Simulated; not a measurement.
**RuO2: point defects**

The parent structure is a 12-atom supercell of RuO2 in the rutile structure (space group P4_2/mnm, No. 136) at its relaxed geometry.

```
CELL_PARAMETERS angstrom
      4.52339     0.00000    -3.11902
      0.00000     4.52339    -3.11902
      0.00000     4.52339     3.11902
ATOMIC_POSITIONS crystal
  Ru 0.50000 0.75000 0.75000
  Ru 0.50000 0.25000 0.25000
  Ru 0.00000 0.00000 0.00000
  Ru 0.00000 0.50000 0.50000
  O  0.80567 0.75000 0.05567
  O  0.80567 0.25000 0.55567
  O  0.30567 0.19433 0.50000
  O  0.30567 0.69433 0.00000
  O  0.69433 0.80567 0.50000
  O  0.69433 0.30567 0.00000
  O  0.19433 0.75000 0.44433
  O  0.19433 0.25000 0.94433
```

One neutral defect a cell, atoms relaxed at fixed cell.

Levels (PAW): PBE (420 eV, no spin-orbit coupling); r2SCAN (500 eV, no SOC).

The base cell above is that of PBE; each level relaxes its own structures.

| case | largest displacement of a host atom from its site in the perfect cell, PBE | largest displacement of a host atom from its site in the perfect cell, r2SCAN |
|---|---|---|
| Li interstitial (started 1.72 Å from the nearest host atom in PBE, 1.70 Å in r2SCAN) | 0.08 Å | 0.08 Å |
| Ga on a Ru site | 0.04 Å | [?] |
| Ru on a O site (antisite) | 0.39 Å | [?] |

### Question
Complete the table.

### Answer

- Ga on a Ru site, largest displacement of a host atom from its site in the perfect cell, r2SCAN: 0.02 Å
- Ru on a O site (antisite), largest displacement of a host atom from its site in the perfect cell, r2SCAN: 0.40 Å

The two levels differ most for Ga on a Ru site (0.04 Å against 0.02 Å). They put the cases in the same order.

In so small a cell the defect repeats every few ångströms: this is an ordered compound, not a dilute defect. Starting moments died away, wholly or in part, for the base; another magnetic solution may exist. No Hubbard U is applied, and correlation can decide whether such a compound is a metal. The final runs are not spin-polarised.
